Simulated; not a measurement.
The (115) surface of silicon, 2 pairs of surface atoms bonded, Cl on 5 of 6 dangling bonds, none on a one-bond Si at depth 0.8 Å (bottom of the slab: built like the top, H on every dangling bond, free)

All values below come from PBE (plane waves to 420 eV, PAW).

Set-up: 59 atoms, 15.8 Å thick at the start with caps and adatoms; mesh 4x3x1; 0.025 eV smearing; dipole correction on; 8 atoms held, the rest relaxed; no symmetry held; spin-polarised, ending with about 1.0 μB a cell; orders that need a larger cell were not tried, no spin-orbit, no U. In PBE it is, or lies within 0.01 eV a 1x1 cell of, the lowest of the 3 structures of its composition computed so far; subsurface sites and larger cells were not tried.

```json
{
 "gap_of_the_slab_on_its_k_mesh": "0.67 eV",
 "highest_filled_level_below_the_top_vacuum_level": "5.78 eV",
 "energy_released_by_relaxation": "2.03 eV",
 "magnetic_moment_of_the_cell": "1.00 μB",
 "cost": "roughly 90 core-minutes"
}
```
